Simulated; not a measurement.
**Cohesive energy of cubic perovskite CsSnI3 (cubic high-temperature phase) at several levels of theory**

No measured value is used here.

```json
[
 {"level (code)": "LDA", "value (eV/atom)": "3.01", "cell (Å³/atom)": "43.95"},
 {"level (code)": "PBE", "value (eV/atom)": "(withheld)", "cell (Å³/atom)": "49.67"},
 {"level (code)": "r²SCAN", "value (eV/atom)": "2.60", "cell (Å³/atom)": "48.23"},
 {"level (code)": "PBE0", "value (eV/atom)": "2.47", "cell (Å³/atom)": "49.08"},
 {"level (code)": "Hartree–Fock", "value (eV/atom)": "1.64", "cell (Å³/atom)": "56.60"}
]
```

Complete the blanks.


- PBE, value (eV/atom): 2.52

Density-functional levels without +SOC have no spin–orbit coupling, which shifts binding energies of heavy elements. LDA, PBE, r²SCAN, PBE0, Hartree–Fock: the relaxation could not lower the start's symmetry, so the cell can be a saddle point above a distorted one. Hartree–Fock has no electron correlation, and so no dispersion attraction, which makes its cell the largest here. Each level is taken at its own relaxed cell. Cutoffs and k meshes differ between the levels. The program's density-functional and Hartree–Fock values are scalar-relativistic unless marked +SOC, with PAW data made under PBE.
